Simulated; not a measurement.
## Step by step: energy of Ga4Ir8O18 over a Ga-rich and an Ir-rich mixed oxide

Subject: the energy of Ga4Ir8O18 over a Ga-rich and an Ir-rich mixed oxide, not over pure Ga2O3 and Ir2O3. Reaction: 1/4 Ga5IrO9 (P-3) + 3/4 GaIr5O9 (P3) → Ga2Ir4O9 (P3). Negative: the products are lower in energy. The value is per atom of the right-hand side. All three cells are hypothetical: Ga and Ir share the metal sites of one corundum-type parent, in a single ordered arrangement each, so other arrangements may lie lower.

Ga2Ir4O9 (P3), 30 atoms in the cell; this is a cell whose start was taken from, or built on, an entry of a structure database, and that this text hasn't matched to a measured one; spin state with PBE: run without spin. Conventional cell: a = 5.208 Å, b = 5.208 Å, c = 13.953 Å, α = 90.00°, β = 90.00°, γ = 120.00°.

Ga5IrO9 (P-3), 30 atoms in the cell; this is a cell whose start was taken from, or built on, an entry of a structure database, and that this text hasn't matched to a measured one; spin state with PBE: run without spin. Conventional cell: a = b = 5.105 Å, c = 13.700 Å, α = β = 90.00°, γ = 120.00°.

GaIr5O9 (P3), 30 atoms in the cell; this is a cell whose start was taken from, or built on, an entry of a structure database, and that this text hasn't matched to a measured one; spin state with PBE: run without spin. Conventional cell: a = b = 5.2413 Å, c = 13.9821 Å, α = β = 90.00°, γ = 120.00°.

The program with PAW potentials; structures come from PBE relaxations, nuclei static, no net charge. The program runs with its default PAW set. Other levels take these structures. The lattices are those relaxed with PBE, so at other levels the solids can be strained, which adds to the spread. Larger cells are relaxed from a start prepared with the learned potential CHGNet, on a coarser mesh till forces fall under 0.03 eV/Å, which some starts already meet. A dispersion term (D3(BJ), or D4 for r2SCAN) was computed beside these levels and is taken off wherever the name lacks it. The PAW files were made for PBE and serve at the other functionals too. Space groups of crystals are read within 0.01 Å. Spin-orbit coupling is left out. The d electrons get no Hubbard U.

Total energies of the cells in eV, at zero smearing width. They compare only within one column; the weights balance every element.

| cell | atoms | weight | PBE | LDA |
|---|---|---|---|---|
| Ga2Ir4O9 (P3) | 30 | +4 | -120807.07311 | -118109.67521 |
| Ga5IrO9 (P-3) | 30 | −1 | -71916.11542 | -70395.18978 |
| GaIr5O9 (P3) | 30 | −3 | -137104.45250 | -134015.00207 |

PBE: 4 × (-120807.07311) − (-71916.11542) − 3 × (-137104.45250) = 1.180 eV; dividing by 120 atoms gives 10 meV/atom.

LDA: 4 × (-118109.67521) − (-70395.18978) − 3 × (-134015.00207) = 1.495 eV; dividing by 120 atoms gives 12 meV/atom.
